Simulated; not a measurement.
# Effect of Pt interstitial (started 1.99 Å from the nearest host atom), symmetric start on Pt

Consider a 12-atom supercell of Pt in the fcc (Cu type) structure (space group Fm-3m, No. 225; a = 3.970 Å) at its relaxed geometry.

It is then changed as follows: a neutral Pt interstitial (started 1.99 Å from the nearest host atom), symmetric start, atoms relaxed at fixed cell.

Method: plane-wave PAW DFT at the PBE level (unnamed code 420 eV), no spin-orbit coupling, earlier PAW set. Settings: 7×5×7 k-points, 0.05 eV Fermi–Dirac smearing.

```yaml
pressure: 54.6 GPa (base -0.1 GPa)
largest_displacement_of_a_host_atom_from_its_site_in_the_perfect_cell: 0.34 Å
final_site_of_the_added_atom: 6 Pt at 2.30 Å (octahedral)
```

Final structure:

```
Pt
1.0
    0.00000     3.97009     3.97009
    3.97009    -3.97009     3.97009
    3.97009     3.97009     0.00000
Pt
13
Direct
  0.00000   0.00000   0.00000
  0.00000   0.00000   0.50000
  0.18442   0.29060   0.18442
  0.18442   0.29060   0.63117
  0.33333   0.64412   0.33333
  0.36883   0.70940   0.81558
  0.50000   0.00000   0.00000
  0.50000   0.00000   0.50000
  0.63117   0.29060   0.18442
  0.66667   0.35588   0.66667
  0.81558   0.70940   0.36883
  0.81558   0.70940   0.81558
  0.00000   0.50000   0.00000
```

The cell is small, so the values are those of an ordered compound at a high defect concentration; dilute-limit values will differ. The defect started on the symmetric site and kept its symmetry, so it may sit on a saddle. The final runs are not spin-polarised. The defect cell is not spin-polarised.
